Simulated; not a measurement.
Subject: the energy change from cell B to cell A (net 1 Cu taken out and 1 Mo added, other atoms rearranged). Reaction: cell B + Mo (bcc) → cell A + Cu (fcc). Negative: the products are lower in energy.

Cell A: a cell of composition MoSi24O48, 2.35 g/cm³, lattice held at the given values, so it may be under stress; spin state with PBE: net moment 2.0 μB a cell, k-point mesh 2×2×2.
```xyz
73
Lattice="10.2864 0.0000 0.0000 0.0000 10.2864 0.0000 0.0000 0.0000 10.2864" Properties=species:S:1:pos:R:3 pbc="T T T"
O      0.7710     2.5129     1.0426
O      1.2807     2.4798     4.0792
O      5.0683    10.2874     6.0276
Si     2.7885     1.9489     3.6244
Si     3.4889     7.0028     1.4533
Si     8.8825     4.9549     4.1554
O      7.4668     4.8206     5.0155
Si     9.6467     1.7150     1.3942
O      8.2844     9.3161     3.0650
Si     1.6179     2.6740     9.9085
Si     5.4910     9.0401     0.3510
Si     8.0569     6.4994     1.6599
O     10.2530     8.0262     6.3149
O      9.2619     1.9556     2.9708
O      1.6934     4.2522     9.4212
Si     0.5943     9.4381     5.7830
O      3.1693     2.0919    10.0019
Si     9.8640     0.8027     8.1914
O      8.5352     7.2428     8.1986
O      6.2026     8.6020     4.5596
O      6.8620     7.1439     2.5661
O      3.1501     5.9667     7.9242
O      3.7804     5.6655     2.3434
O      7.4194     5.8941     0.3245
Si     4.5407     4.2280     2.3050
O      5.3628     4.2326     0.8508
O      3.5767     1.9162     5.0517
Si     6.3086     4.9369     9.9394
O      9.1918     9.7041     8.8028
O      2.0111     9.0602     4.9959
O      0.6923     1.7418     8.9347
O      9.8171     0.0966     1.1607
O      0.6709     8.7007     2.7574
O      0.8139     6.8219     8.6749
Si     4.7068     6.1340     7.4209
O      5.0228     7.6550     6.8451
O      6.8199     8.7975     9.6987
O      5.0493     5.1158     6.1762
Si     2.1128     9.1769     3.3403
O      5.9248     9.5361     1.8822
O      9.1345     7.6662     1.2379
O      2.5907     0.4381     2.9989
O      4.7397     7.6067     0.5870
O      8.3830     2.2089     0.4983
O      4.4239    10.0449     9.8701
O      5.5355     5.7810     8.7819
Si     7.5347     2.3044     9.3854
O      8.6926     5.2901     2.5565
O      5.4683     4.1304     3.6307
O      7.1699     3.8508     9.0907
O      6.0439     1.6348     9.6022
Si     6.7711     8.7023     3.0430
Si     4.7263     1.5746     6.1618
Si     9.5452     9.0393     2.0486
O      8.4705     1.7253     8.1671
O     10.0202     5.3792     6.8809
Si     4.4526     1.3141     9.2958
O      7.1852     9.1716     7.0614
Si     5.8689     8.8831     6.1366
O     10.1252     0.0899     4.6416
O      3.4847     2.9593     2.5253
Si     2.0392     5.8590     9.1516
O      5.9275     2.6578     5.8362
O      2.4324     6.5348     0.3048
O      4.2009     1.6867     7.7119
Si     7.9124     8.7314     8.4715
O      0.5882     0.1985     7.0347
O      9.6525     2.4685     5.7216
Si     9.9730     6.8715     7.4879
O      3.1170     8.1402     2.5795
Si     5.9739     4.1827     5.1832
Si    10.0775     1.7045     4.3730
Mo     0.3176     4.2311     5.4402
```

Cell B: a cell of composition CuSi24O48, 2.30 g/cm³, lattice held at the given values, so it may be under stress; spin state with PBE: net moment 1.0 μB a cell, k-point mesh 2×2×2.
```yaml
crystal:
  lattice:
    - [10.28639, 0.00000, 0.00000]
    - [0.00000, 10.28639, 0.00000]
    - [0.00000, 0.00000, 10.28639]
  atoms:
    - { symbol: O, position: [0.07437, 0.23495, 0.09839] }
    - { symbol: O, position: [0.13136, 0.23766, 0.36535] }
    - { symbol: O, position: [0.48186, 0.98678, 0.58823] }
    - { symbol: Si, position: [0.27588, 0.17974, 0.34110] }
    - { symbol: Si, position: [0.31899, 0.67555, 0.13110] }
    - { symbol: Si, position: [0.86231, 0.46647, 0.47347] }
    - { symbol: O, position: [0.71376, 0.45170, 0.52206] }
    - { symbol: Si, position: [0.93668, 0.15514, 0.12423] }
    - { symbol: O, position: [0.79784, 0.90300, 0.30419] }
    - { symbol: Si, position: [0.15650, 0.25651, 0.96202] }
    - { symbol: Si, position: [0.53011, 0.86872, 0.03381] }
    - { symbol: Si, position: [0.80085, 0.61254, 0.20371] }
    - { symbol: O, position: [0.98779, 0.80369, 0.59819] }
    - { symbol: O, position: [0.89286, 0.19513, 0.27055] }
    - { symbol: O, position: [0.16090, 0.41013, 0.91713] }
    - { symbol: Si, position: [0.05288, 0.94253, 0.55386] }
    - { symbol: O, position: [0.30749, 0.20099, 0.97104] }
    - { symbol: Si, position: [0.95552, 0.07839, 0.79632] }
    - { symbol: O, position: [0.83329, 0.70619, 0.78409] }
    - { symbol: O, position: [0.59823, 0.82602, 0.44856] }
    - { symbol: O, position: [0.66921, 0.68096, 0.26078] }
    - { symbol: O, position: [0.32129, 0.58055, 0.79625] }
    - { symbol: O, position: [0.35161, 0.53813, 0.20457] }
    - { symbol: O, position: [0.75473, 0.53578, 0.07347] }
    - { symbol: Si, position: [0.44343, 0.41064, 0.22944] }
    - { symbol: O, position: [0.53800, 0.40668, 0.09838] }
    - { symbol: O, position: [0.33585, 0.17026, 0.48735] }
    - { symbol: Si, position: [0.63517, 0.47499, 0.98757] }
    - { symbol: O, position: [0.88775, 0.94607, 0.85766] }
    - { symbol: O, position: [0.19502, 0.90550, 0.48664] }
    - { symbol: O, position: [0.06129, 0.16956, 0.87024] }
    - { symbol: O, position: [0.95260, 0.99584, 0.11438] }
    - { symbol: O, position: [0.05527, 0.85892, 0.29480] }
    - { symbol: O, position: [0.07384, 0.62664, 0.79031] }
    - { symbol: Si, position: [0.47124, 0.59123, 0.74731] }
    - { symbol: O, position: [0.49939, 0.73435, 0.67909] }
    - { symbol: O, position: [0.66185, 0.84186, 0.94412] }
    - { symbol: O, position: [0.48850, 0.48274, 0.63211] }
    - { symbol: Si, position: [0.20575, 0.89325, 0.32555] }
    - { symbol: O, position: [0.57171, 0.90867, 0.18487] }
    - { symbol: O, position: [0.89838, 0.72816, 0.14957] }
    - { symbol: O, position: [0.26518, 0.03314, 0.27604] }
    - { symbol: O, position: [0.44312, 0.73637, 0.05150] }
    - { symbol: O, position: [0.81526, 0.19125, 0.03047] }
    - { symbol: O, position: [0.43479, 0.97570, 0.96145] }
    - { symbol: O, position: [0.56069, 0.56678, 0.87878] }
    - { symbol: Si, position: [0.73255, 0.22041, 0.89846] }
    - { symbol: O, position: [0.86629, 0.52498, 0.32220] }
    - { symbol: O, position: [0.51542, 0.42339, 0.37117] }
    - { symbol: O, position: [0.70930, 0.37514, 0.88928] }
    - { symbol: O, position: [0.58450, 0.16238, 0.91168] }
    - { symbol: Si, position: [0.65453, 0.83389, 0.30116] }
    - { symbol: Si, position: [0.44444, 0.13906, 0.59723] }
    - { symbol: Si, position: [0.92403, 0.87341, 0.21138] }
    - { symbol: O, position: [0.82341, 0.17045, 0.77554] }
    - { symbol: O, position: [0.93153, 0.56066, 0.58147] }
    - { symbol: Si, position: [0.42932, 0.12382, 0.89879] }
    - { symbol: O, position: [0.69548, 0.89671, 0.68872] }
    - { symbol: Si, position: [0.56848, 0.85650, 0.60184] }
    - { symbol: O, position: [0.97535, 0.05196, 0.46298] }
    - { symbol: O, position: [0.35811, 0.27562, 0.24347] }
    - { symbol: Si, position: [0.18901, 0.56465, 0.88200] }
    - { symbol: O, position: [0.55987, 0.24564, 0.56607] }
    - { symbol: O, position: [0.20590, 0.64549, 0.02083] }
    - { symbol: O, position: [0.39073, 0.15075, 0.74645] }
    - { symbol: Si, position: [0.76739, 0.84697, 0.82244] }
    - { symbol: O, position: [0.05747, 0.02782, 0.68634] }
    - { symbol: O, position: [0.92814, 0.32187, 0.48632] }
    - { symbol: Si, position: [0.95945, 0.67433, 0.68926] }
    - { symbol: O, position: [0.28480, 0.77767, 0.24998] }
    - { symbol: Si, position: [0.56616, 0.39958, 0.52095] }
    - { symbol: Si, position: [0.98227, 0.19957, 0.40137] }
    - { symbol: Cu, position: [0.20155, 0.53228, 0.46771] }
```

Reference: Cu (fcc, Fm-3m), 1 atom in the cell; spin state with PBE: run without spin, k-point mesh 28×28×28 on the run's own vectors. Conventional cell: a = b = c = 3.630 Å, α = β = γ = 90.00°.

Reference: Mo (bcc, Im-3m), 1 atom in the cell; spin state with PBE: run without spin, k-point mesh 26×26×26 on the run's own vectors. Conventional cell: a = b = c = 3.161 Å, α = β = γ = 90.00°.

Plane-wave PAW calculations with the program, its default PAW set, cutoff 420 eV, 500 eV for r2SCAN. The structures are at rest with PBE, within the held lattices; other levels are single points on them. HSE06 runs on coarser k-point meshes, mended by the PBE difference between the two meshes. Some cells are metallic or hold partly filled levels, where a hybrid on a coarse mesh is less sure. Neutral cells; Fermi-Dirac smearing of at most 0.10 eV in the solids, energies taken to zero width. The lattices are those relaxed with PBE or held as stated, so at other levels the solids can be strained, which adds to the spread. Larger cells are relaxed from a start prepared with the learned potential CHGNet till forces fall under 0.03 eV/Å, which some starts already meet. A dispersion term (D3(BJ), or D4 for r2SCAN) was computed beside these levels and is taken off wherever the name lacks it. Nuclei at rest; no vibrational terms. The structures are the rest points that the relaxations reached, not proven lowest. The d electrons get no Hubbard U. No search over spin orders was made beyond those shown. No correction for cell size.

What value does PBE give?

2.74 eV, for cell B + Mo (bcc) → cell A + Cu (fcc).

How does the value move with the functional?


```csv
Functional,value (eV),less PBE
r2SCAN,2.51,-0.23
HSE06,3.00,0.26
```

The levels shown span 0.49 eV, from r2SCAN (2.51) to HSE06 (3.00).
